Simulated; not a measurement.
The parent structure is SnSe in the GeS type structure (space group Pnma, No. 62).

```
CELL_PARAMETERS angstrom
     11.23008     0.00000     0.00000
      0.00000     4.11174     0.00000
      0.00000     0.00000     4.23722
ATOMIC_POSITIONS crystal
  Sn 0.61668 0.75000 0.57229
  Sn 0.88332 0.25000 0.07229
  Sn 0.38332 0.25000 0.42771
  Sn 0.11668 0.75000 0.92771
  Se 0.35902 0.75000 0.98071
  Se 0.14098 0.25000 0.48071
  Se 0.64098 0.25000 0.01929
  Se 0.85902 0.75000 0.51929
```

Level of theory: PBEsol-D3(BJ), PAW, 420 eV (without spin-orbit coupling).

One change was made to it. Results:

The band gap changes from 0.21 eV to zero; the volume per atom falls by 7.75 Å³ to 16.71 Å³.

Problem. Which change produced these results?
A) pressure 7 GPa
B) pressure 15 GPa
C) pressure 50 GPa
D) pressure 3 GPa

Solution. C, pressure 50 GPa. For comparison, the volume per atom in the other runs: pressure 15 GPa gives 20.28 Å³; pressure 3 GPa gives 23.10 Å³; pressure 7 GPa gives 21.90 Å³.

A case with no gap was solved on a k-mesh chosen for an insulator, which is coarse for it. Load acts through the strain it causes; cell and atoms are relaxed under it. No phonon test of stability was made. Competing high-pressure phases were not computed. All final runs are without spin polarisation. Along this pressure series the structure jumps between pressure 3 GPa and pressure 7 GPa; cells beyond that are another form of it. The D3 term's C6 switches between coordination references near this geometry, which can add small steps to energies. The zero or small gap of SnSe can change with the level of theory.
